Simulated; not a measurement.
Starting geometry of a relaxation of a model of amorphous alumina (Al42O63), as a machine-learned potential (CHGNet) left it. It is a model cell: composition and starting density were chosen by hand, and all elements were melted together.

```
CELL_PARAMETERS angstrom
     10.37252     0.00000     0.00000
      0.00000    10.37252     0.00000
      0.00000     0.00000    10.37252
ATOMIC_POSITIONS crystal
  Al 0.61948 0.02049 0.27948
  Al 0.56148 0.78611 0.91738
  Al 0.62430 0.33437 0.26782
  Al 0.92083 0.34501 0.38438
  Al 0.84292 0.46860 0.61234
  Al 0.31370 0.53260 0.91589
  Al 0.12513 0.14268 0.26369
  Al 0.07439 0.14763 0.55858
  Al 0.18793 0.32749 0.75308
  Al 0.23004 0.83081 0.84179
  Al 0.16061 0.41184 0.17775
  Al 0.16579 0.49979 0.50301
  Al 0.53622 0.59418 0.12042
  Al 0.54585 0.16936 0.52723
  Al 0.40075 0.19053 0.16334
  Al 0.79601 0.99016 0.94750
  Al 0.88190 0.00239 0.17595
  Al 0.31611 0.04439 0.69985
  Al 0.13547 0.82494 0.53797
  Al 0.36934 0.47038 0.33154
  Al 0.78799 0.75396 0.71357
  Al 0.29972 0.00283 0.42930
  Al 0.99340 0.61999 0.32499
  Al 0.07162 0.62315 0.72719
  Al 0.95025 0.38958 0.88816
  Al 0.83841 0.81824 0.40743
  Al 0.57235 0.83061 0.53639
  Al 0.38763 0.95325 0.06226
  Al 0.50868 0.46938 0.55427
  Al 0.05210 0.63393 0.02787
  Al 0.35066 0.68554 0.64415
  Al 0.00203 0.96986 0.78655
  Al 0.12686 0.13792 0.97397
  Al 0.60640 0.02711 0.77184
  Al 0.69495 0.24443 0.99575
  Al 0.40391 0.77103 0.33026
  Al 0.47092 0.28841 0.78833
  Al 0.60125 0.52785 0.79308
  Al 0.14327 0.84573 0.15192
  Al 0.83068 0.45094 0.14435
  Al 0.78340 0.72508 0.12858
  Al 0.81102 0.20479 0.68190
  O  0.62721 0.94406 0.92572
  O  0.28822 0.11469 0.30342
  O  0.08570 0.27976 0.87932
  O  0.78829 0.96330 0.31942
  O  0.41112 0.05935 0.54373
  O  0.73525 0.14295 0.84989
  O  0.84296 0.89521 0.79763
  O  0.82265 0.68915 0.29483
  O  0.59950 0.36706 0.86792
  O  0.55947 0.26616 0.11613
  O  0.50091 0.30564 0.62000
  O  0.10447 0.24376 0.13038
  O  0.45435 0.55898 0.70582
  O  0.32756 0.37321 0.84046
  O  0.67201 0.50562 0.62536
  O  0.29456 0.10318 0.04146
  O  0.31222 0.85290 0.18068
  O  0.27012 0.83660 0.41382
  O  0.49853 0.03406 0.16030
  O  0.84987 0.86974 0.07444
  O  0.18353 0.65863 0.57344
  O  0.87529 0.60216 0.05806
  O  0.19011 0.50888 0.32852
  O  0.59071 0.17161 0.36124
  O  0.97408 0.50004 0.46215
  O  0.24585 0.65183 0.80724
  O  0.95553 0.10184 0.67126
  O  0.04582 0.21837 0.40006
  O  0.45100 0.11643 0.79239
  O  0.97752 0.04587 0.94707
  O  0.05376 0.99136 0.21067
  O  0.89989 0.62523 0.67576
  O  0.14419 0.00198 0.51189
  O  0.11444 0.44854 0.66270
  O  0.46203 0.70188 0.50313
  O  0.53859 0.88948 0.37117
  O  0.12633 0.79623 0.98387
  O  0.00115 0.77564 0.43602
  O  0.19806 0.52178 0.04706
  O  0.42541 0.61959 0.24921
  O  0.53453 0.42354 0.38331
  O  0.18588 0.01401 0.82648
  O  0.30759 0.85986 0.67845
  O  0.74248 0.79623 0.54502
  O  0.56571 0.87773 0.69738
  O  0.98741 0.45525 0.22617
  O  0.21503 0.19704 0.64857
  O  0.83986 0.30443 0.53148
  O  0.79423 0.32722 0.27310
  O  0.02356 0.54581 0.87824
  O  0.76626 0.10097 0.09724
  O  0.06793 0.70251 0.19392
  O  0.67429 0.68065 0.82822
  O  0.46989 0.58475 0.96244
  O  0.39289 0.84783 0.92792
  O  0.85903 0.36091 0.75161
  O  0.67363 0.10787 0.62294
  O  0.61634 0.74198 0.08757
  O  0.66066 0.49120 0.16525
  O  0.33056 0.34862 0.20909
  O  0.07074 0.81816 0.71766
  O  0.33590 0.46303 0.50366
  O  0.83704 0.34674 0.00884
```

These are PBE, scalar-relativistic without spin-orbit coupling (plane waves to 420 eV, PAW) values and carry that method's errors. Sampling: the zone centre alone; Fermi-Dirac width 0.02 eV; no spin polarisation. The cell may change its volume, not its shape.

Neighbours within Al-Al 2.66 Å, Al-O 2.22 Å, O-O 1.58 Å count as bonded. Two cations that share two anions don't count as bonded, nor two that share one unless they lie closer than Al-Al 2.59 Å.

**Question.** What does the relaxation do?

**Answer.** The energy falls by 1 meV/atom in 6 steps, and the largest force component goes from 0.28 to 0.005 eV/Å. The calculation finished and met its thresholds. The volume changes by -0.2 %, to 1113.7 Å³ (the energy change holds a step of up to some meV/atom where a fresh plane-wave basis is taken at the new cell). Stress components of up to 2.0 GPa stay. Mean coordination at one set of cut-offs (metal atoms count anions alone where O, N, F or Cl are present): Al 4.62 to 4.62, O 3.08 to 3.08.

**Question.** Which 6 atoms move most, and how (Å, apart from the cell's own change and a common shift)?

**Answer.** 
```csv
atom,dx,dy,dz
O67,-0.05,0.02,-0.01
O65,-0.01,-0.05,0.02
O70,0.03,0.03,0.01
Al23,-0.04,0.01,0.00
O76,-0.02,-0.02,-0.03
O93,0.03,0.02,-0.01
```
